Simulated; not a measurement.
## A computed series for ZnS: response to strain

The parent structure is ZnS in the zinc blende structure (space group F-43m, No. 216; a = 5.4434 Å). Axes: x, y, z lie along the cube axes.

Strains are applied to the cell and any free atomic positions relax; under biaxial strain the out-of-plane vector relaxes too; under stress the whole cell relaxes.

Method: PBE, PAW, 420 eV (no SOC).

Notes on the quantities. pressure: mean of the normal stresses, compression positive.

```json
[
 {"variant": "base", "electron mass": "0.17 mₑ (at Γ)", "pressure": "0.01 GPa", "band gap": "2.02 eV", "volume per atom": "20.16 Å³"},
 {"variant": "biaxial strain −1.25 %, plane normal [001], relaxed out of plane", "electron mass": "0.17 mₑ (at Γ)", "pressure": "___", "band gap": "2.03 eV", "volume per atom": "19.94 Å³"},
 {"variant": "isotropic strain +1.88 %", "electron mass": "0.16 mₑ (at Γ)", "pressure": "___", "band gap": "1.78 eV", "volume per atom": "21.32 Å³"},
 {"variant": "uniaxial strain ε_xx = −0.38 %", "electron mass": "0.17 mₑ (at Γ)", "pressure": "0.27 GPa", "band gap": "2.02 eV", "volume per atom": "20.09 Å³"},
 {"variant": "uniaxial strain ε_yy = +0.56 %", "electron mass": "0.17 mₑ (at Γ)", "pressure": "-0.38 GPa", "band gap": "1.98 eV", "volume per atom": "20.27 Å³"},
 {"variant": "uniaxial stress, 1 GPa compression along z", "electron mass": "0.17 mₑ (at Γ)", "pressure": "–", "band gap": "1.98 eV", "volume per atom": "___"}
]
```

Some entries are withheld; estimate them.


- biaxial strain −1.25 %, plane normal [001], relaxed out of plane, pressure: 0.77 GPa
- isotropic strain +1.88 %, pressure: -3.43 GPa
- uniaxial stress, 1 GPa compression along z, volume per atom: 20.06 Å³

Masses are band curvatures over ±0.01 Å⁻¹ around the edge. Semilocal Kohn–Sham gaps tend to fall short of experiment. Stability under load was not tested beyond the relaxation.
